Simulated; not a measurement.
Take MgO in the rock salt structure (space group Fm-3m, No. 225) as the base.

```
CELL_PARAMETERS angstrom
      0.00000     2.10744     2.10744
      2.10744     0.00000     2.10744
      2.10744     2.10744     0.00000
ATOMIC_POSITIONS crystal
  O  0.00000 0.00000 0.00000
  Mg 0.50000 0.50000 0.50000
```

The values are results of plane-wave PAW DFT at the PBEsol level (unnamed code 420 eV), no SOC, earlier PAW set, not measurements.

Carriers are added at fixed cell with a uniform background, without spin polarisation; the Fermi–Dirac width is that of 300 K.

One change was made to it. Results:

The Fermi level relative to the doped band's edge (positive inside the band; to 0.05 eV) comes out as +0.40 eV; the gap character stays direct at Γ; the gap between the host's bands increases by 0.69 eV to 5.31 eV.

Problem. Which of these changes matches the shifts?
(A) holes 2.0×10^22 cm⁻³
(B) holes 7.0×10^21 cm⁻³
(C) electrons 1.0×10^21 cm⁻³
(D) holes 1.0×10^22 cm⁻³

Solution. A, holes 2.0×10^22 cm⁻³. For comparison, the gap between the host's bands in the other runs: electrons 1.0×10^21 cm⁻³ gives 4.60 eV; holes 7.0×10^21 cm⁻³ gives 4.86 eV; holes 1.0×10^22 cm⁻³ gives 4.96 eV.

Charged cell with a jellium background: band edges are those of the host's band count, energies are not comparable with the neutral cell, and many-body gap narrowing is missing. Holes this dense in O 2p bands may spin-polarise or self-trap, which these non-magnetic runs with fixed atoms leave out. No phonon test of stability was made.
